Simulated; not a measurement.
Step 3 of the relaxation of O vacancy + Sc on the Zr site + Sc on the Zr site in polar orthorhombic ZrO2, charge 0: positions (Å) and forces (eV/Å). These are PBE, PAW (plane waves to 420 eV) values and carry that method's errors. 2×2×2 shifted k-points, no spin polarisation. The relaxation began from host sites, with small random moves.

```
95
Lattice="10.6476 0.0000 0.0000 0.0000 10.1959 0.0000 0.0000 0.0000 10.2564" Properties=species:S:1:pos:R:3:forces:R:3 pbc="T T T"
Sc     0.1063     1.4428     1.1656   -0.0169    0.3626   -0.1518
Zr     2.6676     1.4558     3.9626   -0.0901   -0.1002    0.1569
Zr     2.8103     3.7348     1.3470   -0.0949    0.0399    0.0763
Zr     5.2056     3.7894     3.9084   -0.0509   -0.0458    0.0594
O      1.2319     2.8054     0.0298   -0.0127   -0.0446   -0.0007
O      1.4535     2.4552     2.6264   -0.0544    0.0467   -0.0391
O      1.8772     0.3421     0.5912    0.1453   -0.2047   -0.0480
O      3.3603     4.7473     3.1822   -0.0360   -0.0056   -0.0134
O      3.8702     2.3731     0.0854   -0.0088    0.0085    0.0203
O      4.1748     2.3998     2.6506    0.0896    0.0719   -0.0479
O      4.5830     4.7739     0.6040   -0.0238   -0.0138   -0.0231
Zr     0.1596     1.3522     6.4454    0.0306   -0.1365   -0.0018
Zr     2.4943     1.3647     9.0499   -0.0046    0.0221    0.0168
Zr     2.8274     3.7836     6.5006    0.0282    0.0040   -0.1016
Zr     5.1674     3.7571     9.0393   -0.0085    0.0022   -0.0253
O      0.7371     0.3354     8.2455    0.0022    0.0112   -0.0662
O      1.2343     2.7246     5.1784   -0.0072    0.0351   -0.0295
O      1.4679     2.7108     7.7333    0.0123    0.0148    0.0417
O      1.8682     0.2775     5.5447   -0.0199   -0.0212    0.0632
O      3.3862     4.7736     8.2990   -0.0385    0.0503   -0.0009
O      3.9114     2.4159     5.2239    0.1479    0.0895    0.1422
O      4.1360     2.3878     7.7652    0.0592   -0.0191    0.0609
O      4.6089     4.7865     5.7247    0.0739    0.0847    0.0030
Zr     0.1482     6.4760     1.3391   -0.0262   -0.1620   -0.0357
Zr     2.4643     6.4782     3.8847    0.0008   -0.0896    0.0470
Zr     2.7803     8.8602     1.3065   -0.0305    0.1402    0.0979
Zr     5.1492     8.8428     3.8926   -0.0520   -0.0463   -0.0311
O      0.7363     5.3666     3.1181    0.0961    0.1147   -0.0334
O      1.2036     7.8248     0.0529    0.0096   -0.0238    0.0058
O      1.3862     7.8825     2.6322    0.1356   -0.0135   -0.0291
O      1.9472     5.4428     0.6095    0.0381    0.0617    0.0235
O      3.2666     9.9172     3.1313    0.0567   -0.1940   -0.1650
O      3.8618     7.4864     0.0509    0.0094   -0.0046   -0.0213
O      4.0886     7.5030     2.6149   -0.0415   -0.0692    0.0090
O      4.5749     9.8802     0.5822    0.0175   -0.0051   -0.0543
Zr     0.1580     6.4352     6.4859   -0.0258   -0.0075   -0.0609
Zr     2.4967     6.4664     9.0371    0.0454   -0.0138    0.0233
Zr     2.7950     8.8437     6.4405   -0.0192   -0.0057   -0.0167
Zr     5.1500     8.8499     9.0194    0.0349   -0.0356    0.0189
O      0.7360     5.4404     8.2916    0.0055   -0.0298   -0.0687
O      1.1806     7.7614     5.1948    0.1708    0.0041    0.1749
O      1.4664     7.8322     7.7557    0.0145    0.0125   -0.0505
O      1.9456     5.4297     5.7195    0.0150   -0.0087    0.0181
O      3.3790     9.8868     8.2486   -0.0420   -0.0013   -0.0547
O      3.8512     7.4893     5.1763   -0.0818    0.0531    0.0092
O      4.1187     7.4829     7.7417   -0.0320    0.0357   -0.0088
O      4.5660     9.9158     5.6756   -0.0442   -0.0162   -0.0067
Zr     5.5012     1.3544     1.3252   -0.0347    0.0784    0.0454
Zr     7.8729     1.3336     3.8712   -0.1356    0.1139   -0.0507
Zr     8.1507     3.7502     1.3267    0.1014    0.0055    0.0802
Zr    10.4779     3.7047     3.8770    0.0149   -0.0125   -0.0499
O      6.0627     0.3128     3.1394    0.1073    0.0254    0.0279
O      6.5283     2.7373     0.0650   -0.0586   -0.0498   -0.0478
O      6.8077     2.7145     2.6230    0.0535   -0.0410    0.0391
O      7.2608     0.3400     0.5868   -0.0012   -0.0305    0.0761
O      8.6902     4.7290     3.1668    0.0064   -0.0374    0.0514
O      9.1759     2.4217     0.0111    0.0185   -0.0522   -0.0065
O      9.4746     2.3517     2.5906   -0.0771   -0.0494    0.0855
O      9.9220     4.7839     0.5832   -0.0241    0.0625   -0.0170
Zr     5.5216     1.3603     6.4749   -0.0714    0.1057   -0.0086
Zr     7.8268     1.3597     9.0283    0.1101    0.0588   -0.0632
Zr     8.1564     3.7520     6.4471   -0.0031    0.0658    0.0011
Zr    10.4847     3.7582     9.0114   -0.0593   -0.0670    0.0763
O      6.0483     0.3384     8.2786    0.0015   -0.0331   -0.0207
O      6.5488     2.7334     5.1866    0.0721   -0.0437   -0.0097
O      6.7989     2.7310     7.7525    0.0076   -0.0025    0.0290
O      7.2640     0.3304     5.7003    0.0084    0.0309   -0.0737
O      8.7104     4.7940     8.2579    0.0105    0.0135   -0.0309
O      9.2082     2.3567     5.1707   -0.0259   -0.0423   -0.0464
O      9.4566     2.3858     7.7278   -0.0426   -0.0074   -0.0198
O      9.9348     4.7544     5.7057    0.0098   -0.0872   -0.0153
Zr     5.4739     6.4865     1.3106    0.0823    0.0097    0.0014
Zr     7.8079     6.4484     3.8680    0.0313    0.0051   -0.0082
Zr     8.2094     8.8814     1.3642    0.1095   -0.1790   -0.1523
Sc    10.3779     8.6463     4.0202   -0.2380   -0.3167    0.0613
O      6.0360     5.4558     3.1287   -0.0326    0.0050   -0.0260
O      6.5162     7.8308     0.0414    0.0114    0.0291    0.0100
O      6.7686     7.8552     2.6185   -0.0570    0.0235   -0.0554
O      7.2507     5.4362     0.5822   -0.0335    0.0243    0.0045
O      8.8952     9.8884     3.1298   -0.1468    0.2380   -0.0140
O      9.1924     7.4861     0.0675   -0.0327    0.0511    0.0591
O      9.3793     7.3689     2.6470    0.0089    0.1336   -0.1154
O      9.9192     9.8871     0.5593   -0.0716   -0.1032   -0.0489
Zr     5.4957     6.4750     6.4631   -0.0233   -0.1033   -0.0396
Zr     7.8240     6.4725     9.0302   -0.0281   -0.0067   -0.0086
Zr     8.1638     8.8556     6.4614   -0.0358   -0.0020    0.0723
Zr    10.4845     8.8680     9.0314   -0.0594    0.0695    0.1260
O      6.0451     5.4381     8.2743    0.0056   -0.0039    0.0551
O      6.5111     7.8423     5.1686   -0.0357   -0.0036    0.0195
O      6.7815     7.8334     7.7384    0.0154   -0.0089    0.0559
O      7.2585     5.4350     5.7009   -0.0376   -0.0763    0.0382
O      8.7093     9.8813     8.2690   -0.0220    0.0183   -0.0140
O      9.1544     7.4311     5.2159    0.1938    0.0819   -0.1008
O      9.4492     7.4890     7.7615    0.0092   -0.0212    0.0522
O      9.9153     9.8509     5.7145    0.0210    0.1834    0.0944
```

The cell's energy here lies 0.056 eV above the relaxed end, reached after 6 steps.
